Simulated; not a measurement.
**PbS, pressure series**

Base system: PbS in the rock salt structure (space group Fm-3m, No. 225; a = 6.0089 Å).

Cell and atoms are relaxed at each pressure.

All numbers come from PBE, without spin-orbit coupling.

```csv
change,electron mass,lattice parameter a,band gap
base,0.16 mₑ (at L),6.009 Å,0.49 eV
pressure −2 GPa,"0.19 mₑ along k, 0.16 mₑ across (at L)",6.093 Å,0.62 eV
pressure −1 GPa,"0.17 mₑ along k, 0.16 mₑ across (at L)",(withheld),(withheld)
pressure 0.9 GPa,"0.14 mₑ along k, 0.16 mₑ across (at L)",(withheld),0.44 eV
pressure 2.1 GPa,"0.12 mₑ along k, 0.16 mₑ across (at L)",5.936 Å,0.36 eV
pressure 4.5 GPa,"0.078 mₑ along k, 0.16 mₑ across (at L)",5.865 Å,0.22 eV
pressure 9 GPa,–,5.755 Å,(withheld)
```

Problem. Fill in the withheld entries from the trend.

Solution. 
- pressure −1 GPa, lattice parameter a: 6.049 Å
- pressure −1 GPa, band gap: 0.56 eV
- pressure 0.9 GPa, lattice parameter a: 5.977 Å
- pressure 9 GPa, band gap: zero

With Pb present, leaving out spin-orbit coupling can change the band edges. Load acts through the strain it causes; cell and atoms are relaxed under it. Masses are band curvatures over ±0.01 Å⁻¹ around the edge. Along k means along the line from Γ to the band edge. Stability against distortions was not tested. No other phases were tried under pressure. All final runs are without spin polarisation. Gaps under 0.05 eV, about the width of the smearing, are given as zero. A zero or small gap of PbS under pressure 4.5 GPa and PbS under pressure 9 GPa can be the functional's error rather than a property of the material.
